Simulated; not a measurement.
Take ZrO₂ in the fluorite structure (space group Fm-3m, No. 225; a = 5.116 Å) as the base. Axes: x, y, z lie along the cube axes.

Perturbation: a pure shear with ε_yz = ε_zy = -0.0216, atoms relaxed at fixed cell.

Levels (PAW): PBE (420 eV, no SOC); r2SCAN (500 eV, scalar-relativistic without spin-orbit coupling).

The geometry is relaxed with PBE.

* **PBE band gap**: 3.31 eV
* **PBE gap character**: indirect, X → Γ
* **PBE pressure**: 0.26 GPa

With r2SCAN at the same geometry, the band gap goes up by 0.52 eV to 3.83 eV; the gap character is still indirect, X → Γ; the pressure drops by 3.87 GPa to -3.61 GPa.

Single points use the geometry relaxed with PBE. Their cutoffs differ, which shifts pressures a little. The cells carry an imposed strain or load. Whether these cells are dynamically stable was not tested. This is not the structure that ZrO2 has at room temperature and ambient pressure. Labels are those of the standard path for the cell's own space group.
